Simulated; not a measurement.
GaP under load (space group F-43m), PBEsol with spin-orbit coupling, rigid bands. Condition of this run: hydrostatic pressure 10 GPa (the target of the relaxation). Band gap 1.23 eV, N_c = 4.25e19 cm⁻³ and N_v = 1.98e19 cm⁻³ at 300 K, conductivity masses of 0.343 mₑ (electrons) and 0.437 mₑ (holes). Take k_BT = 0.02585 eV.

Task: Find the intrinsic carrier density and the intrinsic Fermi level.

Result: n_i = √(N_c N_v) exp(−E_g/2k_BT) = 2.90e19 × exp(−23.79) = 1.4e9 cm⁻³. The level lies (k_BT/2) ln(N_v/N_c) = -10 meV from mid-gap (positive towards the conduction band). Each 0.1 eV added to the gap lowers n_i by a factor of 6.9.

Task: What built-in voltage has an abrupt junction with N_A = 1e16 and N_D = 1e18 cm⁻³, all dopants ionised?

Result: V_bi = E_g/e − (k_BT/e) ln(N_c N_v/(N_A N_D)) = 1.23 − 0.02585 × 11.34 = 0.94 V, for the computed gap.

Task: What thermal injection velocity √(2k_BT/πm) limits a ballistic channel?

Result: 9.19e6 cm/s for electrons and 8.14e6 cm/s for holes, a ratio of √(m_h/m_e) = 1.13, for dilute carriers.

PBEsol puts the gap of GaP well too low, so the real n_i is lower by orders of magnitude and the real V_bi is higher. Masses take one relaxation time for all states.
